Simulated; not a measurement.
Start from Pt in the fcc (Cu type) structure (space group Fm-3m, No. 225; relaxed with 0.1 eV smearing).

```yaml
crystal:
  lattice:
    - [0.00000, 1.95989, 1.95989]
    - [1.95989, 0.00000, 1.95989]
    - [1.95989, 1.95989, 0.00000]
  atoms:
    - { symbol: Pt, position: [0.00000, 0.00000, 0.00000] }
```

Cartesian axes are those of the cell as printed.

The values are results of PBEsol, no spin-orbit coupling, not measurements.

Strains are applied to the cell and any free atomic positions relax.

One change was made to it. Results:

```csv
quantity,base,after
shortest interatomic distance,2.772 Å,2.744 Å
energy relative to the base (free energy F),0 meV/atom,+7.0 meV/atom
```

**Question.** What was done to the base?
(A) uniaxial strain ε_zz = +3.00 %
(B) uniaxial strain ε_zz = +0.50 %
(C) uniaxial strain ε_zz = −2.00 %
(D) uniaxial strain ε_zz = −0.50 %

**Answer.** C, uniaxial strain ε_zz = −2.00 %. For comparison, the energy relative to the base in the other runs: uniaxial strain ε_zz = −0.50 % gives +0.4 meV/atom; uniaxial strain ε_zz = +0.50 % gives +0.4 meV/atom; uniaxial strain ε_zz = +3.00 % gives +14 meV/atom.

Stability against distortions was not tested. All final runs are without spin polarisation. Pt lies near a magnetic instability that expansion can trigger; it was not tested.
